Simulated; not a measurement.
Take TaCo3 (space group R-3m, No. 166; a = 5.093 Å, c = 18.511 Å (hexagonal axes); non-magnetic) as the base. Axes: x lies along a and z along c of the hexagonal cell.

Method: PBEsol (plane waves to 420 eV, PAW, no spin-orbit coupling).

Strains are applied to the cell and any free atomic positions relax; under biaxial strain the out-of-plane vector relaxes too.

One change was made to it. Results:

The pressure (mean of the normal stresses, compression positive) goes from zero to -12.3 GPa; the energy increases by 24 meV/atom.

### Question
Which of these changes matches the shifts?
A) biaxial strain +1.08 %, plane normal [001], relaxed out of plane
B) isotropic strain +1.68 %
C) uniaxial strain ε_zz = −1.42 %

### Answer
B, isotropic strain +1.68 %. For comparison, the energy relative to the base in the other runs: biaxial strain +1.08 %, plane normal [001], relaxed out of plane gives +4.6 meV/atom; uniaxial strain ε_zz = −1.42 % gives +3.9 meV/atom.

Without a gap, meshes like the base's 9×9×9 leave anisotropic stresses uncertain by several tenths of a GPa, and small strain energies with them. Stability against distortions was not tested. Seeded moments were not kept for the base. The final runs are not spin-polarised.

The program is a quantum-chemistry and plane-wave code.
